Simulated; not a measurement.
Adsorption energy and surface dipole of F on the 1x1 (110) surface of IrAl (cut with top plane Al + Ir), one in a 1x1 cell, started at the site 'top Al', worked from the runs' numbers; total energies count from the potentials' own zero.

Host crystal: IrAl, a metal or without a clear band gap (PBE).

The numbers are results of PBE (plane waves to 420 eV, PAW), not measurements.

Slab: 9 atoms, 6.6 Å thick at the start under the adsorbate (thin: gaps and levels are the slab's own); k 10x8x1, smearing 0.1 eV, dipole-corrected; 4 atoms held, the rest relaxed; held to the start's symmetry, so lower structures may exist; no spin, no spin-orbit, no U, no dispersion correction. At the end it is bonded to Al. In PBE this state lies 0.08 eV over the lowest of the starts that converged ('hollow Al-Al-Ir').

```tsv
quantity	value
slab with the adsorbate	-50704.353 eV
clean slab, same cell and mesh	-49895.636 eV
reference, ½ F2(g)	-805.593 eV
area of the cell	12.86 Å²
change of the step from the bottom to the top vacuum level	2.990 eV
```

Question: What is the adsorption energy against this reference?

Answer: E(slab + adsorbate) − E(slab) − E(reference) = -3.12 eV, so in this state the adsorbate is more stable than in the reference, at a coverage of 7.78 a nm².

Question: What dipole does adsorption add to the slab along the outward normal (Helmholtz relation, ε₀ = 0.005526 e/(V·Å))?

Answer: p = −ε₀·A·ΔV = -0.212 e·Å = -1.02 D; its negative end points to the vacuum, which raises the vacuum level.
